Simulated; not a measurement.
Terminations of the (100) surface of germanium, measured from the surface '1 pair of surface atoms bonded, H on every dangling bond'. Atoms come from or go to: C: graphite, Cl: ½ Cl2(g), Ga: alpha gallium, Ge: germanium, H: ½ H2(g), I: ½ I2(g), P: black phosphorus, Sb: rhombohedral Sb, Si: silicon. ΔE is the energy of forming the row's surface from that one (negative: more stable at these reservoirs); the vacuum level's shift is aligned on the shared bottom. No zero-point or thermal terms. These are constructed structures in small cells; real faces may alloy, dewet or reconstruct in larger ones, and not all known structures of the face are among them. Slabs of about 17 Å with all that they carry, Fermi-Dirac smearing of 0.025 eV. Bottom of the slabs: built like the top, H on every dangling bond, free. Relaxed from the named starts with such symmetry as they have, on meshes of like density; energies extrapolated to zero smearing; no spin-orbit coupling, no U. Spin-polarised runs, if any, are marked in brackets, and their order is one that fits the cell; the others ran without spin. Where a second, spin-polarised start was run, the lower counts. A dash marks a value that is undefined for that row (no clear gap, or no work function of a gapped slab) or was not read reliably on its mesh.

Calculation: PBE (plane waves to 420 eV, PAW).

```
surface                                                                                                                                                                  atoms added per 1x1  ΔE per 1x1 (eV)  shift of the vacuum level (eV)  work function (eV)
--------------------------------------------------------------------------------------------------------------------------------------------------------------  ----------------------------  ---------------  ------------------------------  ------------------
1 pair of surface atoms bonded, Cl on 1 of 2 dangling bonds, none on a paired Ge at depth 0.0 Å [spin, 0.3 μB a cell]                                                          +0.5 Cl, -1 H            -0.39                            1.14                5.66
1 pair of surface atoms bonded, Si on the surface atoms and those under them, Cl on every dangling bond                                                            +1 Cl, -2 Ge, -1 H, +2 Si            -1.55                            0.99                   –
1 pair of surface atoms bonded, Si on all surface atoms, no caps                                                                                                          -1 Ge, -1 H, +1 Si              ___                            0.26                   –
1 pair of surface atoms bonded, Ga on one of 2 atoms under the surface, H on every dangling bond [spin start, no net moment]                                                +0.5 Ga, -0.5 Ge             0.20                            0.47                5.11
1 pair of surface atoms bonded, P on one of 2 atoms of the third shell, H on every dangling bond [spin start, no net moment]                                                 -0.5 Ge, +0.5 P             0.34                           -0.18                   –
1 pair of surface atoms bonded, Si on one of 2 atoms of the third shell, H on every dangling bond                                                                           -0.5 Ge, +0.5 Si              ___                           -0.01                   –
1 pair of surface atoms bonded, C on one of 2 surface atoms, Cl on every dangling bond                                                                          +0.5 C, +1 Cl, -0.5 Ge, -1 H             0.16                            1.38                   –
1 pair of surface atoms bonded, Sb on one of 2 atoms under the surface, H on every dangling bond (like top atoms buckled by 0.6 Å) [spin start, no net moment]              -0.5 Ge, +0.5 Sb             0.35                           -0.25                3.89
1 pair of surface atoms bonded, Si on one of 2 surface atoms, no caps                                                                                                 -0.5 Ge, -1 H, +0.5 Si             0.71                            0.22                   –
1 pair of surface atoms bonded, I on every dangling bond                                                                                                                          -1 H, +1 I            -0.74                            0.74                   –
1 pair of surface atoms bonded, Sb on one of 2 atoms of the third shell, no caps [spin start, no net moment]                                                          -0.5 Ge, -1 H, +0.5 Sb             0.69                            0.31                4.55
1 pair of surface atoms bonded, Sb on one of 2 surface atoms, no caps [spin, 0.3 μB a cell]                                                                           -0.5 Ge, -1 H, +0.5 Sb              ___                            0.13                4.59
```

Problem. Fill in the missing entries.

Solution. 
- 1 pair of surface atoms bonded, Si on all surface atoms, no caps, ΔE per 1x1 (eV): 0.82
- 1 pair of surface atoms bonded, Si on one of 2 atoms of the third shell, H on every dangling bond, ΔE per 1x1 (eV): 0.07
- 1 pair of surface atoms bonded, Sb on one of 2 surface atoms, no caps [spin, 0.3 μB a cell], ΔE per 1x1 (eV): 0.25
